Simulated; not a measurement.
**A computed series for InP: response to strain**

Consider InP in the zinc blende structure (space group F-43m, No. 216; a = 5.8784 Å). Axes: x, y, z lie along the cube axes.

Strains are applied to the cell and any free atomic positions relax.

Calculations: PBEsol (plane waves to 420 eV, PAW, scalar-relativistic without spin-orbit coupling).

Notes on the quantities. energy relative to the base: free energy F.

```json
[
 {"uniaxial strain ε_zz (%)": "0", "energy relative to the base (meV/atom)": "0.0"},
 {"uniaxial strain ε_zz (%)": "0.5", "energy relative to the base (meV/atom)": "0.2"},
 {"uniaxial strain ε_zz (%)": "1", "energy relative to the base (meV/atom)": "0.7"},
 {"uniaxial strain ε_zz (%)": "1.5", "energy relative to the base (meV/atom)": "1.7"},
 {"uniaxial strain ε_zz (%)": "2", "energy relative to the base (meV/atom)": "3.0"},
 {"uniaxial strain ε_zz (%)": "2.5", "energy relative to the base (meV/atom)": "?"},
 {"uniaxial strain ε_zz (%)": "3", "energy relative to the base (meV/atom)": "6.6"}
]
```

Fit ΔE = Aε² + Bε³ (ε in %) to the rows shown and predict the withheld row.

Least squares on the printed values gives A = 0.768 and B = -0.012 meV/atom (largest residual 0.1 meV/atom); this predicts 4.6 meV/atom, and the run gives 4.6 meV/atom, in agreement.

No phonon test of stability was made.

The program is an electronic-structure code.
